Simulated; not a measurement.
The parent structure is SrTiO3 in the cubic perovskite structure (space group Pm-3m, No. 221).

```xyz
5
Lattice="3.9070 0.0000 0.0000 0.0000 3.9070 0.0000 0.0000 0.0000 3.9070" Properties=species:S:1:pos:R:3 pbc="T T T"
Sr     0.0000     0.0000     0.0000
Ti     1.9535     1.9535     1.9535
O      0.0000     1.9535     1.9535
O      1.9535     1.9535     0.0000
O      1.9535     0.0000     1.9535
```

Cartesian axes are those of the cell as printed.

The values are results of an electronic-structure code, r2SCAN, PAW, cutoff 500 eV, no spin-orbit coupling, not measurements.

For the base:

| Property | Value |
|---|---|
| Shortest interatomic distance | 3.692 bohr |

Now apply this change: compressive biaxial strain of 0.85 % in the plane normal to [001], as in epitaxy on a mismatched substrate; the out-of-plane cell vector and the atoms relax.

How does this affect the energy relative to the base?

The energy grows by 2.2 meV/atom.

How does this affect the in-plane stress?

The mean in-plane stress (compression positive) amounts to +3.5 GPa.

Stability against distortions was not tested. The final runs are not spin-polarised. Many cubic perovskites are stable only at high temperature; tilts and polar distortions were not tested.
